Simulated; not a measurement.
Take Si in the diamond structure (space group Fd-3m, No. 227; a = 5.4338 Å) as the base.

The other end (x = 1) is Ge in the diamond structure (space group Fd-3m, No. 227): 22.86 Å³/atom, gap zero.

The values are results of PBEsol, PAW, 420 eV (no spin-orbit coupling), not measurements.

Before the change:

| Item | Value |
|---|---|
| Band gap | 0.47 eV |

Perturbation: Ge replaces 62.5 % of the Si, ordered in a cell of 8 atoms (starting symmetry Pm) and fully relaxed.

Tabulated Pauling electronegativity and covalent radius: Si 1.90, 1.11 Å; Ge 2.01, 1.20 Å.

Starting cell:

```xyz
8
Lattice="0.0000 -2.7939 2.7939 -5.5877 0.0000 0.0000 0.0000 -5.5877 -5.5877" Properties=species:S:1:pos:R:3 pbc="T T T"
Ge    -2.7939    -2.7939    -2.7939
Ge    -2.7939     0.0000     0.0000
Ge     0.0000    -5.5877    -2.7939
Si     0.0000    -2.7939     0.0000
Ge    -1.3969    -1.3969    -1.3969
Si    -1.3969    -4.1908    -4.1908
Ge    -4.1908    -4.1908    -1.3969
Si    -4.1908    -1.3969     1.3969
```

Q: Estimate the effect on the mixing energy.

A: The mixing energy is +0.01 eV/atom (to 0.01 eV only: unlike meshes or grids).

Q: What does the calculation give for the gap character after the change?

A: The gap character (in this cell's own zone, which can be folded) amounts to indirect, Γ → Y₂.

Q: What does the calculation give for the band gap after the change?

A: The band gap falls by 0.03 eV, from 0.47 eV to 0.44 eV.

These are small ordered cells, not random alloys; other orderings at the same x differ. Whether these cells are dynamically stable was not tested. A zero or small gap of Ge can be the functional's error rather than a property of the material. k-point labels follow each cell's own Brillouin zone.
